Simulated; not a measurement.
Consider the energy of Fe4HO12Sr4 over its parted end members. Reaction: SrFeHO3 (Pm) + 3 SrFeO3 (cubic perovskite) → Sr4Fe4HO12 (Cm). Negative: the products are lower in energy. The value is per atom of the right-hand side.

Sr4Fe4HO12 (Cm), 21 atoms in the cell; this is a cell whose start was taken from, or built on, an entry of a structure database, and that this text hasn't matched to a measured one; metallic (partly filled levels) with r2SCAN; spin state with r2SCAN: parallel moments, net moment 16.4 μB a cell, k-point mesh 6×6×6 on the run's own vectors.
```xyz
21
Lattice="-5.4975 3.8801 0.0534 5.4975 3.8801 -0.0534 0.0534 -3.8801 -5.4515" Properties=species:S:1:pos:R:3 pbc="T T T"
Sr    -2.6917     1.8180     0.0612
Fe     0.0466     0.0000    -5.4471
O     -1.4634     3.8801    -1.3084
O     -1.2661     0.0000    -4.0267
O     -0.0128     1.8908     0.0106
Sr    -2.6917     5.9423     0.0612
Fe    -5.5787     3.8801     0.1078
O     -1.3734     0.0000    -1.2728
O     -1.2823     3.8801    -3.9913
O     -0.0128     5.8694     0.0106
Sr     0.0491     1.9410    -2.7175
Fe    -2.7062     0.0000    -2.7374
O     -4.0014     0.0000    -4.2225
O      1.3476     3.8801    -1.4361
O      2.8058     1.9056    -2.7682
Sr     0.0491    -1.9410    -2.7175
Fe    -2.6514     3.8801    -2.7407
O      1.5061     0.0000    -4.1103
O     -4.1210     3.8801    -1.4028
O     -2.6918     1.9745    -2.7148
H     -3.6000     3.8801    -0.5891
```

SrFeHO3 (Pm), 12 atoms in the cell; this is a cell whose start was taken from, or built on, an entry of a structure database, and that this text hasn't matched to a measured one; metallic (partly filled levels) with r2SCAN; spin state with r2SCAN: moments up on 1 and down on 1 atoms, net moment 0.2 μB a cell, k-point mesh 10×10×6 on the run's own vectors.
```xyz
12
Lattice="3.8431 0.0000 -0.4143 0.0000 3.8094 0.0000 -0.8358 -0.0001 9.3917" Properties=species:S:1:pos:R:3 pbc="T T T"
Sr     0.7808    -0.0087    -0.8459
Fe     1.2246     1.8960     2.5937
O     -0.6608     1.8961     2.7360
O      1.3247    -0.0086     1.7532
O      2.7717     1.8959    -0.5475
Sr    -0.4441    -0.0088     4.8779
Fe     1.6679     1.8959     6.4194
O     -0.2377     1.8959     6.7697
O      1.6793    -0.0088     6.5426
O      1.4617     1.8959     4.4707
H      2.2875     3.8008     1.6170
H      2.0880     1.8959     9.8108
```
Directions of the spins with r2SCAN, in the order of the atoms (0 for none): 0 + 0 0 0 0 - 0 0 0 0 0.

SrFeO3 (cubic perovskite, Pm-3m), 5 atoms in the cell; spin state with r2SCAN: net moment 3.9 μB a cell, k-point mesh 10×10×10 on the run's own vectors.
```yaml
crystal:
  lattice:
    - [3.82722, 0.00000, 0.00000]
    - [0.00000, 3.82722, 0.00000]
    - [0.00000, 0.00000, 3.82722]
  atoms:
    - { symbol: Sr, position: [0.00000, 0.00000, 0.00000] }
    - { symbol: Fe, position: [0.50000, 0.50000, 0.50000] }
    - { symbol: O, position: [0.00000, 0.50000, 0.50000] }
    - { symbol: O, position: [0.50000, 0.00000, 0.50000] }
    - { symbol: O, position: [0.50000, 0.50000, 0.00000] }
```

All numbers come from an electronic-structure code, plane waves with PAW, the program's default PAW set, cutoff 420 eV, 500 eV for r2SCAN. The structures are at rest with r2SCAN; other levels are single points on them. Neutral cells; Fermi-Dirac smearing of at most 0.05 eV in the solids, energies taken to zero width. The lattices are those relaxed with r2SCAN, so at other levels the solids can be strained, which adds to the spread. Larger cells are relaxed on a coarser mesh till forces fall under 0.03 eV/Å, which some starts already meet. A dispersion term (D3(BJ), or D4 for r2SCAN) was computed beside these levels and is taken off wherever the name lacks it. The PAW files were made for PBE and serve at the other functionals too. Space groups of crystals are read within 0.01 Å. Nuclei at rest; no vibrational terms. The structures are the rest points that the relaxations reached, not proven lowest. The d electrons get no Hubbard U. Spin states are those reached from the starting moments, not proven ground states. The state moves with the level: Sr4Fe4HO12 (Cm) has a net moment of 13.5 μB with LDA and 16.4 μB with r2SCAN; SrFeHO3 (Pm) has a net moment of 0.5 μB with LDA and 0.2 μB with r2SCAN; SrFeO3 (cubic perovskite) has a net moment of 3.4 μB with LDA and 3.9 μB with r2SCAN. The state moves with the level: Sr4Fe4HO12 (Cm) has a net moment of 14.0 μB with PBEsol and 16.4 μB with r2SCAN; SrFeHO3 (Pm) has a net moment of 0.3 μB with PBEsol and 0.2 μB with r2SCAN; SrFeO3 (cubic perovskite) has a net moment of 3.5 μB with PBEsol and 3.9 μB with r2SCAN. Where moments are parallel, another order may lie lower.

Levels: LDA, PBEsol, r2SCAN, r2SCAN+D4.

**Question.** At which levels does the right-hand side lie lower?

**Answer.** uphill: LDA (17), PBEsol (20), r2SCAN (19), r2SCAN+D4 (18) (values in meV/atom; within 5 meV/atom of zero counts as too close to call). The levels shown span only 3 meV/atom, too little to tell them apart.
